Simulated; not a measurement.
# AlFe: element substitutions

Base system: AlFe in the CsCl type structure (space group Pm-3m, No. 221; a = 2.845 Å; ferromagnetic).

Each row replaces one element on all its sites; cell and atoms are relaxed.

Computed with Kohn–Sham DFT with the PBEsol functional, run with PAW and 420 eV plane waves, spin-orbit coupling left out.

| change | volume per atom | magnetic state |
|---|---|---|
| base | 11.52 Å³ | ferromagnetic |
| Al → P | ___ | ferromagnetic |
| Al → B | ___ | non-magnetic |
| Fe → Ni | ___ | non-magnetic |

Q: What belongs in the blanks?

A: 
- Al → P, volume per atom: 10.38 Å³
- Al → B, volume per atom: 7.46 Å³
- Fe → Ni, volume per atom: 11.72 Å³

The magnetic state is the one reached from the starting moments; the real material's order can differ, and small cells can't hold many antiferromagnetic ones. Stability against distortions was not tested. As relaxed here, FeP and FeB are hypothetical phases, not in the database extracts checked. Seeded moments were not kept for Al → B and Fe → Ni. Spin-polarised in the final run: FeP and base; the other runs are not. An odd electron count without spin: FeB and AlNi.
